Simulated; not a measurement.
# Response to strain in Re

Consider Re in the hcp (Mg type) structure (space group P6_3/mmc, No. 194; a = 2.776 Å, c = 4.481 Å; relaxed with 0.1 eV smearing). Axes: x lies along a and z along c of the hexagonal cell.

Strains are applied to the cell and any free atomic positions relax.

Method: PBE (plane waves to 420 eV, PAW, spin-orbit coupling left out).

Candidates:
(a) tensor shear ε_xz = +2.00 %
(b) tensor shear ε_xz = +0.29 %
(c) tensor shear ε_xz = +0.57 %
(d) tensor shear ε_xz = +0.86 %
(e) tensor shear ε_xz = +1.14 %

Notes on the quantities. energy relative to the base: free energy F.

**Question.** Order them by energy relative to the base, highest first.

**Answer.** (a) tensor shear ε_xz = +2.00 % (+12 meV/atom), (e) tensor shear ε_xz = +1.14 % (+3.9 meV/atom), (d) tensor shear ε_xz = +0.86 % (+2.2 meV/atom), (c) tensor shear ε_xz = +0.57 % (+1.0 meV/atom), (b) tensor shear ε_xz = +0.29 % (+0.2 meV/atom)

Stability against distortions was not tested. The final runs are not spin-polarised.

The program is a first-principles code.
